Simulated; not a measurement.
**(GaAs)12/(MgSe)6 zinc blende (110) superlattice on MgSe (MgSe held in this type, which need not be the stable form)**

A (110) superlattice of 12 layers of GaAs and 6 of MgSe (both in the zinc blende type), in-plane lattice that of MgSe; the cell holds Ga12As12Mg6Se6 (MgSe held in this type, which need not be the stable form).

These are PBE (plane waves to 420 eV, PAW) values and carry that method's errors. Spin–orbit coupling is left out; PBE gaps are too small against experiment. Its k-point mesh 7×5×1, Fermi–Dirac width 0.01 eV.

* **period**: 36.69 Å
* **in-plane lattice vector**: 4.239 Å
* **strain of bulk GaAs held on this lattice, in plane and along the normal**: +4.34 %, then -1.73 %
* **PBE gap of the superlattice over the mesh and listed points off it**: 0.10 eV
* **band offsets**: not given, since the middle of a layer isn't like its bulk (the averaged potential bends, or planes rumple or pair)

```yaml
crystal:
  lattice:
    - [4.23930, 0.00000, 0.00000]
    - [0.00000, 5.99490, 0.00000]
    - [0.00000, 0.00000, 36.69353]
  atoms:
    - { symbol: Ga, position: [0.00000, 0.00605, 0.00204] }
    - { symbol: As, position: [0.50000, 0.23759, 0.99841] }
    - { symbol: Ga, position: [0.50000, 0.48494, 0.05313] }
    - { symbol: As, position: [0.00000, 0.72927, 0.05316] }
    - { symbol: Ga, position: [0.00000, 0.98808, 0.10749] }
    - { symbol: As, position: [0.50000, 0.23269, 0.10782] }
    - { symbol: Ga, position: [0.50000, 0.48829, 0.16213] }
    - { symbol: As, position: [0.00000, 0.73261, 0.16193] }
    - { symbol: Ga, position: [0.00000, 0.98865, 0.21632] }
    - { symbol: As, position: [0.50000, 0.23286, 0.21649] }
    - { symbol: Ga, position: [0.50000, 0.48860, 0.27086] }
    - { symbol: As, position: [0.00000, 0.73289, 0.27072] }
    - { symbol: Ga, position: [0.00000, 0.98860, 0.32510] }
    - { symbol: As, position: [0.50000, 0.23289, 0.32525] }
    - { symbol: Ga, position: [0.50000, 0.48865, 0.37964] }
    - { symbol: As, position: [0.00000, 0.73286, 0.37948] }
    - { symbol: Ga, position: [0.00000, 0.98829, 0.43384] }
    - { symbol: As, position: [0.50000, 0.23261, 0.43404] }
    - { symbol: Ga, position: [0.50000, 0.48808, 0.48848] }
    - { symbol: As, position: [0.00000, 0.73269, 0.48815] }
    - { symbol: Ga, position: [0.00000, 0.98494, 0.54283] }
    - { symbol: As, position: [0.50000, 0.22927, 0.54281] }
    - { symbol: Ga, position: [0.50000, 0.50605, 0.59393] }
    - { symbol: As, position: [0.00000, 0.73759, 0.59755] }
    - { symbol: Mg, position: [0.00000, 0.01730, 0.65296] }
    - { symbol: Se, position: [0.50000, 0.27512, 0.65267] }
    - { symbol: Mg, position: [0.50000, 0.52916, 0.71075] }
    - { symbol: Se, position: [0.00000, 0.77840, 0.71206] }
    - { symbol: Mg, position: [0.00000, 0.02875, 0.76961] }
    - { symbol: Se, position: [0.50000, 0.27873, 0.76857] }
    - { symbol: Mg, position: [0.50000, 0.52875, 0.82636] }
    - { symbol: Se, position: [0.00000, 0.77873, 0.82740] }
    - { symbol: Mg, position: [0.00000, 0.02916, 0.88521] }
    - { symbol: Se, position: [0.50000, 0.27840, 0.88391] }
    - { symbol: Mg, position: [0.50000, 0.51730, 0.94300] }
    - { symbol: Se, position: [0.00000, 0.77512, 0.94329] }
```
